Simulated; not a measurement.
Start of a relaxation of Ni(Si,Ge) alloy cell Ni4GeSi3 (MnP type start), prepared with a machine-learned potential:

```xyz
32
Lattice="-5.2219 -0.0001 -5.6678 5.2222 -0.0009 -5.6681 5.2226 -6.7816 -0.0008" Properties=species:S:1:pos:R:3 pbc="T T T"
Si    -0.9511    -0.8359    -8.0049
Si     4.2631    -4.2260    -8.0706
Si     4.2980    -4.2399    -2.4030
Ge    -1.0008    -0.8620    -2.3129
Ge     1.0053    -2.5535    -3.3667
Si     6.1879    -5.9366    -3.2754
Si     6.1535    -5.9396    -8.9324
Si     0.9168    -2.5399    -8.9807
Ge     3.5799    -2.5494    -5.1457
Si     8.7528    -5.9185    -5.2294
Si     3.5688    -5.9482    -5.2364
Si    -1.6235    -2.5331    -5.1679
Ge    -3.5750    -0.8672    -6.1920
Si     1.6409    -4.2569    -6.1024
Si     6.9251    -4.2196    -6.0920
Si     1.6364    -0.8364    -6.1781
Ni     2.7669    -2.6122    -1.7741
Ni     2.7185    -5.8498    -7.4578
Ni     7.8727    -5.8828    -7.4078
Ni     2.6170    -2.6201    -7.4479
Ni     2.5450    -0.7456    -3.8983
Ni     2.5354    -4.2238    -9.5730
Ni     2.5431    -4.3745    -3.8996
Ni    -2.7038    -0.8288    -3.8920
Ni    -0.0796    -0.7694   -10.2148
Ni    -0.1086    -4.2986    -4.6259
Ni     5.1886    -4.3185    -4.5722
Ni    -0.0738    -0.7793    -4.6652
Ni     5.3102    -2.6607    -6.7133
Ni     5.2867    -5.8592    -1.0663
Ni     5.2970    -5.8781    -6.7432
Ni     0.0737    -2.5569    -6.7432
```

Level of theory: PBE (plane waves to 420 eV, PAW). Spin–orbit coupling is left out; the runs are not spin-polarised. Its k-point mesh 5×5×5, Fermi–Dirac width 0.05 eV.

Held fixed: nothing of the cell; free forces relaxed under 0.03 eV/Å.

### Question
What does it relax into, and how much energy is released?

### Answer
The energy falls by 0.154 eV, and the end has space group P1.

```xyz
32
Lattice="-5.2282 -0.0004 -5.6828 5.2277 -0.0012 -5.6824 5.2284 -6.7874 -0.0007" Properties=species:S:1:pos:R:3 pbc="T T T"
Si    -0.9461    -0.8334    -8.0351
Si     4.2679    -4.2512    -8.0733
Si     4.3020    -4.2503    -2.3827
Ge    -0.9710    -0.8580    -2.3262
Ge     0.9899    -2.5587    -3.3575
Si     6.1882    -5.9243    -3.3049
Si     6.1574    -5.9380    -8.9766
Si     0.9271    -2.5408    -9.0057
Ge     3.5604    -2.5571    -5.1699
Si     8.7699    -5.9208    -5.2213
Si     3.5695    -5.9444    -5.2280
Si    -1.6384    -2.5414    -5.2021
Ge    -3.5809    -0.8595    -6.1889
Si     1.6539    -4.2649    -6.1471
Si     6.9208    -4.2370    -6.1337
Si     1.6513    -0.8296    -6.1808
Ni     2.7215    -2.5946    -1.7578
Ni     2.6755    -5.8921    -7.4700
Ni     7.8520    -5.9038    -7.4300
Ni     2.5939    -2.5873    -7.4545
Ni     2.5798    -0.7645    -3.9063
Ni     2.5742    -4.2166    -9.6068
Ni     2.5831    -4.3497    -3.9061
Ni    -2.6655    -0.8485    -3.9270
Ni    -0.0500    -0.8076   -10.2373
Ni    -0.0647    -4.2845    -4.6294
Ni     5.2212    -4.2839    -4.5908
Ni    -0.0381    -0.7966    -4.6552
Ni     5.2756    -2.6520    -6.7539
Ni     5.2587    -5.8783    -1.0661
Ni     5.2659    -5.9110    -6.7651
Ni     0.0418    -2.5432    -6.7652
```
